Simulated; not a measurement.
# CaB6: element substitutions

The reference is CaB6 (space group Pm-3m, No. 221; a = 4.1478 Å).

Each row replaces one element on all its sites; cell and atoms are relaxed.

Computed with PBE (PAW, without spin-orbit coupling).

```json
[
 {"change": "base", "density": "2.44 g/cm³", "shortest interatomic distance": "1.674 Å"},
 {"change": "Ca → Be", "density": "1.79 g/cm³", "shortest interatomic distance": "1.625 Å"},
 {"change": "B → Tl", "density": "5.15 g/cm³", "shortest interatomic distance": "2.904 Å"},
 {"change": "Ca → Mg", "density": "2.13 g/cm³", "shortest interatomic distance": "1.651 Å"}
]
```

No phonon test of stability was made. As relaxed here, BeB6, CaTl6 and MgB6 are hypothetical phases, not in the database extracts checked. The final runs are not spin-polarised.
